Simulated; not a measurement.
## A computed series for InHO2: pressure series

The parent structure is InHO$_{2}$ (space group Pnnm, No. 58; a = 4.521 Å, b = 5.282 Å, c = 3.287 Å; a cell from a computed database, its experimental status unchecked).

Cell and atoms are relaxed at each pressure.

Levels (PAW): PBEsol (420 eV, no SOC); HSE06 (420 eV, no SOC).

| pressure (GPa) | band gap, PBEsol (eV) | band gap, HSE06 (eV) |
|---|---|---|
| -2 | 1.89 | 3.56 |
| -1 | 1.94 | 3.61 |
| 0 | 1.98 | 3.66 |
| 0.3 | 1.99 | 3.67 |
| 0.7 | 2.01 | 3.69 |
| 1.5 | 2.04 | 3.72 |
| 3 | ? | ? |
| 7.5 | 2.26 | 3.98 |
| 10 | 2.34 | 4.08 |

Question: Fit E_g = E₀ + αP + βP² to the rows shown and predict the withheld row.

Answer: Least squares on the printed values gives 

- PBEsol: E₀ = 1.98 eV, α = 42.1 meV/GPa, β = -0.61 meV/GPa² (largest residual 0.00 eV); this predicts 2.10 eV, and the run gives 2.10 eV, in agreement
- HSE06: E₀ = 3.66 eV, α = 46.1 meV/GPa, β = -0.37 meV/GPa² (largest residual 0.00 eV); this predicts 3.79 eV, and the run gives 3.79 eV, in agreement.

Single points use the geometry relaxed with PBEsol. Load acts through the strain it causes; cell and atoms are relaxed under it. No phonon test of stability was made. No other phases were tried under pressure.
